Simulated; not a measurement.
Consider a 20-atom supercell of BaTiO3 in the cubic perovskite structure (space group Pm-3m, No. 221; a = 4.019 Å) at its relaxed geometry.

(Cell as relaxed with PBE.)

Levels (PAW): PBE (420 eV, spin-orbit coupling left out); PBEsol (420 eV, scalar-relativistic without spin-orbit coupling).

Each level relaxes its own structure.

Modification: a neutral Hf on a Ti site, atoms relaxed at fixed cell, starting from a slightly rattled geometry. At both levels the atoms settle in a polar structure (R3m), while the pure host is held cubic, so the shift of the gap includes the polar distortion as well as the substitution.

| quantity | PBE | PBEsol |
|---|---|---|
| largest displacement of a host atom from its site in the perfect cell | 0.15 Å | [?] |
| shift of the gap caused by the change | +0.78 eV | [?] |
| gap of the supercell | 2.56 eV | [?] |
| pressure | 7.8 GPa | [?] |

Question: Predict the PBEsol column.

Answer: 
- largest displacement of a host atom from its site in the perfect cell, PBEsol: 0.12 Å
- shift of the gap caused by the change, PBEsol: +0.62 eV
- gap of the supercell, PBEsol: 2.44 eV
- pressure, PBEsol: 7.8 GPa

PBE's largest displacement of a host atom from its site in the perfect cell lies 0.03 Å above PBEsol's; PBE's shift of the gap caused by the change lies 0.16 eV above PBEsol's; PBE's gap of the supercell lies 0.12 eV above PBEsol's; the two agree on the pressure. Neither level is exact; PBEsol is the comparison here, not a measurement.

In so small a cell the defect repeats every few ångströms: this is an ordered compound, not a dilute defect. Spin-orbit coupling, missing from the scalar runs, can matter with Hf. Spin-polarised in the final run: PBE Hf on a Ti site and PBEsol Hf on a Ti site; the other runs are not. Many cubic perovskites are stable only at high temperature; tilts and polar distortions of the pure host were not tested. This is not the structure that BaTiO3 has at room temperature and ambient pressure.
